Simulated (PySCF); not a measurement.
PySCF 2.14.0, PBE/def2-tzvp, df: Si(Me)3(OH) (C[Si](C)(C)O), 15 atoms. The geometry is a generated start, not checked to be a minimum at this level.

```json
{
 "task": "energy and gradient",
 "method": "pbe",
 "basis": "def2-tzvp",
 "two_electron_scheme": "density fitting",
 "mol.max_memory": "16000 MB",
 "mf.init_guess": "minao (default)",
 "mf.DIIS": "CDIIS (default)",
 "mf.diis_space": "8 (default)",
 "mf.conv_tol": "1e-09 (default)",
 "mf.grids.level": "3 (default)",
 "basis_functions": "221",
 "grid_points": "173696"
}
```

Machine: one whole node, Arm Neoverse V2, 96 cores on 1 socket, no SMT, 1 L3 cache group.

Each time is the median wall time of two to five repeats, run one at a time on the otherwise empty machine; start-up is included. Processes are pinned to neighbouring cores unless said otherwise. Build: PyPI wheel: OpenMP (GNU), a bundled serial OpenBLAS 0.3.3 under its C layer, NumPy's threaded OpenBLAS held to generic ARMv8 kernels, libcint, Libxc. Other compilers and libraries give other times. Scratch files lie in a memory file system.

Started as
```bash
OMP_NUM_THREADS=32 OPENBLAS_NUM_THREADS=1 python -u run.py
```
(32 threads, 1 BLAS thread, mf.grids.atom_grid = not set) it takes 4.2 s and 13 Fock builds (products with the orbital Hessian counted alike).

What happens to the run time with mf.grids.atom_grid = 99×590?

About 8.6 s (3 runs within 3 %): 2.0× as long. The grid goes from 173696 to 487416 points and the exchange-correlation step (gradient included) from 2.6 to 6.6 s. Change in the result: energy 0.0035 meV/atom, forces (largest component) 1.7 meV/Å.
